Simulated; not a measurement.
beta Ga2O3 (1 0 0) on wurtzite GaN (0 0 1) (film strained to the substrate, faces as cut)

A periodic stack without vacuum, beta Ga2O3 (1 0 0) on wurtzite GaN (0 0 1) (film strained to the substrate, faces as cut): substrate slab Ga12N12, film Ga8O12, surface cells [[-1, 1], [-1, -1]] and [[0, 1], [-1, 0]], film strained by -5.1 and +4.4 %, faces Ga/N and GaO/GaO as cut (like faces can put a slab off its formula).

The start was prepared with a machine-learned potential, and the result is one local minimum, with the in-plane cell held and forces under 0.04 eV/Å; the film can end far from its bulk form. The substrate's N face has not kept its wurtzite form either: its two outermost N atoms have paired into an N2 unit at the interface. The relaxation was run without spin polarisation.

These are PBE (plane waves to 420 eV, PAW) values and carry that method's errors. No spin–orbit coupling; PBE gaps are too small against experiment. Its k-point mesh 4×7×1, Fermi–Dirac width 0.05 eV.

interface area: 17.9 Å²
period: 31.16 Å
gaps between the outermost planes at the two interfaces: 2.53 and 3.10 Å
two interfaces: unlike
spin-polarised check at this geometry: keeps a moment, energy -0.05 eV
slope of the mean potential energy in the substrate: -10.1 MV/cm × e

```yaml
crystal:
  lattice:
    - [5.57446, 0.00017, -0.03466]
    - [-0.00001, 3.21849, 0.01157]
    - [-0.42471, 0.77235, 31.16532]
  atoms:
    - { symbol: Ga, position: [0.30196, 0.91159, 0.05134] }
    - { symbol: Ga, position: [0.84114, 0.42142, 0.05099] }
    - { symbol: Ga, position: [0.65660, 0.89216, 0.13636] }
    - { symbol: Ga, position: [0.15638, 0.39155, 0.13698] }
    - { symbol: N, position: [0.32049, 0.89707, 0.11714] }
    - { symbol: N, position: [0.82098, 0.39733, 0.11721] }
    - { symbol: N, position: [0.66357, 0.87423, 0.20085] }
    - { symbol: N, position: [0.16358, 0.37450, 0.20103] }
    - { symbol: Ga, position: [0.33277, 0.86922, 0.22056] }
    - { symbol: Ga, position: [0.83213, 0.36877, 0.22055] }
    - { symbol: Ga, position: [0.67465, 0.84481, 0.30450] }
    - { symbol: Ga, position: [0.17615, 0.34697, 0.30462] }
    - { symbol: N, position: [0.33958, 0.85219, 0.28475] }
    - { symbol: N, position: [0.84013, 0.35042, 0.28492] }
    - { symbol: N, position: [0.68131, 0.82475, 0.36870] }
    - { symbol: N, position: [0.18442, 0.33147, 0.36897] }
    - { symbol: Ga, position: [0.35090, 0.82665, 0.38948] }
    - { symbol: Ga, position: [0.85245, 0.31853, 0.38771] }
    - { symbol: Ga, position: [0.69406, 0.78561, 0.46970] }
    - { symbol: Ga, position: [0.18661, 0.31313, 0.47612] }
    - { symbol: N, position: [0.35606, 0.81588, 0.45511] }
    - { symbol: N, position: [0.85682, 0.29114, 0.45109] }
    - { symbol: N, position: [0.81682, 0.68536, 0.53389] }
    - { symbol: N, position: [0.00520, 0.54100, 0.54089] }
    - { symbol: Ga, position: [0.89294, 0.44188, 0.91801] }
    - { symbol: Ga, position: [0.60231, 0.01380, 0.65486] }
    - { symbol: Ga, position: [0.39760, 0.93483, 0.94337] }
    - { symbol: Ga, position: [0.09995, 0.51998, 0.62947] }
    - { symbol: O, position: [0.17755, 0.43285, 0.95002] }
    - { symbol: O, position: [0.32048, 0.02148, 0.62213] }
    - { symbol: O, position: [0.61936, 0.43316, 0.95141] }
    - { symbol: O, position: [0.88000, 0.02408, 0.62325] }
    - { symbol: O, position: [0.60881, 0.50493, 0.68736] }
    - { symbol: O, position: [0.88537, 0.95072, 0.88586] }
    - { symbol: Ga, position: [0.11152, 0.99550, 0.72229] }
    - { symbol: Ga, position: [0.38395, 0.46038, 0.85057] }
    - { symbol: Ga, position: [0.59816, 0.48764, 0.75085] }
    - { symbol: Ga, position: [0.89586, 0.96821, 0.82187] }
    - { symbol: O, position: [0.39385, 0.98697, 0.75325] }
    - { symbol: O, position: [0.10038, 0.46864, 0.82037] }
    - { symbol: O, position: [0.84513, 0.98589, 0.75725] }
    - { symbol: O, position: [0.65038, 0.46980, 0.81590] }
    - { symbol: O, position: [0.39339, 0.95185, 0.88168] }
    - { symbol: O, position: [0.10440, 0.50398, 0.69152] }
```
